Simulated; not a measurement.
Ag: energy against strain

Ag (fcc, Fm-3m, 17.847 Å³/atom and stress up to 0.01 GPa in the relaxed cell, cube axes along x, y and z) under a strain ε along a cube axis (axis z), the other axes held. PBE in a plane-wave DFT program (PAW, default set), 420 eV, 27×27×27 Γ-centred mesh, Fermi-Dirac smearing 0.10 eV.

Here s stands for strain and y for E less E0.

```csv
strain (%),E less E0 (meV/atom)
-1.50,1.38
-1.00,0.60
-0.50,0.15
0.00,0.00
0.50,0.16
1.00,0.61
1.50,1.34
3.00,?
```

Taking a parabola for y over the 7 complete rows: Least squares gives y = 0.002 - 0.0064·s + 0.6033·s². Residuals (row less fit): 0.011, -0.012, -0.006, -0.002, 0.010, 0.011, -0.010; standard error 0.013 (degrees of freedom: 4). Twice the quadratic coefficient over the volume, 2 × 0.6033 meV × 10⁴ × 0.1602 / 17.847 Å³, is the elastic constant C11 = about 110 GPa.

**Question.** What does the fit predict for y at s = 3.00, and how far is the calculated value from it?

**Answer.** y = 0.002 - 0.0064 × 3.0 + 0.6033 × 3.0² = 5.412 meV/atom. The calculation gives 5.15 meV/atom, 0.262 meV/atom below the prediction (5.1 % of the range of y in the table). The row lies outside the fitted rows, so this is an extrapolation. From the scatter of the fitted rows alone, a prediction at this place has a standard error of 0.048 meV/atom, so the miss is 5.5 times that.

A polynomial of degree 3 through the 12 other runs of the series gives 5.14 there, so most of the miss is curvature that the fit leaves out. In a metal these values are sensitive to mesh and smearing; energies are taken to zero smearing, stresses follow the free energy. Rows are the converged runs of the series near zero and its far end; series whose fitted rows scatter by over a few per cent of the range, as at a crossing or softening among them, aren't shown in this form, nor equations of state whose B0' disagrees with the runs' pressures. Most that stay on the fit to the last digits aren't either.
